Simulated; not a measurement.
Start of a relaxation of Ga(P,As,Sb) alloy cell Ga16As7P3Sb6 (zinc blende start), prepared with a machine-learned potential:

```yaml
crystal:
  lattice:
    - [-5.86540, 5.87024, 5.87155]
    - [5.86457, -5.86465, 5.86514]
    - [5.87214, 5.87139, -5.86596]
  atoms:
    - { symbol: Ga, position: [0.97512, 0.23648, 0.74876] }
    - { symbol: Ga, position: [0.98847, 0.51314, 0.51129] }
    - { symbol: Ga, position: [0.00058, 0.76201, 0.26307] }
    - { symbol: Ga, position: [0.24804, 0.00246, 0.75168] }
    - { symbol: Ga, position: [0.98794, 0.99850, 0.98637] }
    - { symbol: Ga, position: [0.26289, 0.25146, 0.51431] }
    - { symbol: Ga, position: [0.27326, 0.52666, 0.27499] }
    - { symbol: Ga, position: [0.50074, 0.74760, 0.73736] }
    - { symbol: Ga, position: [0.25096, 0.75255, 0.98696] }
    - { symbol: Ga, position: [0.51228, 0.99824, 0.52022] }
    - { symbol: Ga, position: [0.52532, 0.27367, 0.26101] }
    - { symbol: Ga, position: [0.73838, 0.47663, 0.72827] }
    - { symbol: Ga, position: [0.51390, 0.49999, 0.99817] }
    - { symbol: Ga, position: [0.73914, 0.74202, 0.50560] }
    - { symbol: Ga, position: [0.74890, 0.98647, 0.23640] }
    - { symbol: Ga, position: [0.73965, 0.24174, 0.97767] }
    - { symbol: Sb, position: [0.25166, 0.49551, 0.99741] }
    - { symbol: As, position: [0.25537, 0.75595, 0.74498] }
    - { symbol: As, position: [0.25872, 0.99990, 0.51123] }
    - { symbol: As, position: [0.50012, 0.24703, 0.99422] }
    - { symbol: Sb, position: [0.25515, 0.25309, 0.25253] }
    - { symbol: As, position: [0.50940, 0.50697, 0.75260] }
    - { symbol: P, position: [0.51061, 0.75670, 0.51102] }
    - { symbol: As, position: [0.73893, 0.99501, 0.98706] }
    - { symbol: Sb, position: [0.50540, 0.00576, 0.25983] }
    - { symbol: P, position: [0.74151, 0.24254, 0.74477] }
    - { symbol: P, position: [0.74892, 0.50557, 0.50457] }
    - { symbol: Sb, position: [0.98796, 0.74104, 0.99088] }
    - { symbol: As, position: [0.74581, 0.74508, 0.25824] }
    - { symbol: As, position: [0.99220, 0.99032, 0.73832] }
    - { symbol: Sb, position: [0.99792, 0.25186, 0.50199] }
    - { symbol: Sb, position: [0.99474, 0.49805, 0.24822] }
```

The numbers are results of PBE (plane waves to 420 eV, PAW), not measurements. No spin–orbit coupling. Its k-point mesh 3×3×3, Fermi–Dirac width 0.01 eV.

Held fixed: nothing of the cell; free forces relaxed under 0.03 eV/Å.

Problem. What does it relax into, and how much energy is released?

Solution. The energy falls by 0.137 eV, and the end has space group P1.

```yaml
crystal:
  lattice:
    - [-5.86934, 5.87522, 5.87851]
    - [5.86746, -5.87007, 5.87147]
    - [5.87793, 5.87865, -5.87336]
  atoms:
    - { symbol: Ga, position: [0.97633, 0.23436, 0.74910] }
    - { symbol: Ga, position: [0.99108, 0.51193, 0.51200] }
    - { symbol: Ga, position: [0.00253, 0.76495, 0.26467] }
    - { symbol: Ga, position: [0.24896, 0.00306, 0.75373] }
    - { symbol: Ga, position: [0.98677, 0.00027, 0.98518] }
    - { symbol: Ga, position: [0.26403, 0.25143, 0.51605] }
    - { symbol: Ga, position: [0.27257, 0.52621, 0.27517] }
    - { symbol: Ga, position: [0.49860, 0.74577, 0.74092] }
    - { symbol: Ga, position: [0.25034, 0.75234, 0.98649] }
    - { symbol: Ga, position: [0.50531, 0.99618, 0.51560] }
    - { symbol: Ga, position: [0.52304, 0.27042, 0.25593] }
    - { symbol: Ga, position: [0.73693, 0.47879, 0.73065] }
    - { symbol: Ga, position: [0.51445, 0.49913, 0.99752] }
    - { symbol: Ga, position: [0.74340, 0.74486, 0.50230] }
    - { symbol: Ga, position: [0.75010, 0.98644, 0.23480] }
    - { symbol: Ga, position: [0.73847, 0.23916, 0.98149] }
    - { symbol: Sb, position: [0.25162, 0.49720, 0.99887] }
    - { symbol: As, position: [0.25135, 0.75365, 0.74435] }
    - { symbol: As, position: [0.25703, 0.00216, 0.51102] }
    - { symbol: As, position: [0.50277, 0.24977, 0.99646] }
    - { symbol: Sb, position: [0.25583, 0.25403, 0.25300] }
    - { symbol: As, position: [0.50637, 0.50139, 0.74992] }
    - { symbol: P, position: [0.51009, 0.75694, 0.51125] }
    - { symbol: As, position: [0.74121, 0.99418, 0.98741] }
    - { symbol: Sb, position: [0.50491, 0.00346, 0.25460] }
    - { symbol: P, position: [0.73954, 0.24125, 0.74485] }
    - { symbol: P, position: [0.74883, 0.50518, 0.50357] }
    - { symbol: Sb, position: [0.99132, 0.74534, 0.99313] }
    - { symbol: As, position: [0.74885, 0.74686, 0.25337] }
    - { symbol: As, position: [0.99255, 0.99342, 0.74267] }
    - { symbol: Sb, position: [0.99801, 0.24912, 0.50258] }
    - { symbol: Sb, position: [0.99682, 0.50075, 0.25135] }
```
